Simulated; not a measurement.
# CdSe, element substitutions

The parent structure is CdSe in the zinc blende structure (space group F-43m, No. 216).

```xyz
2
Lattice="0.0000 3.0667 3.0667 3.0667 0.0000 3.0667 3.0667 3.0667 0.0000" Properties=species:S:1:pos:R:3 pbc="T T T"
Se     4.6000     4.6000     4.6000
Cd     0.0000     0.0000     0.0000
```

Each row replaces one element on all its sites; cell and atoms are relaxed.

Computed with r2SCAN/PAW, no SOC, earlier PAW set.

```
case     band gap  volume per atom
-------  --------  ---------------
base      1.03 eV         28.84 Å³
Se → Pb      zero         37.17 Å³
Se → Br      zero         38.73 Å³
Cd → Zn         …                …
```

Question: What belongs in the blanks?

Answer: 
- Cd → Zn, band gap: 1.86 eV
- Cd → Zn, volume per atom: 22.74 Å³

No phonon test of stability was made. As relaxed here, CdPb and CdBr are hypothetical phases, not in the database extracts checked. All final runs are without spin polarisation. An odd electron count without spin: CdBr.
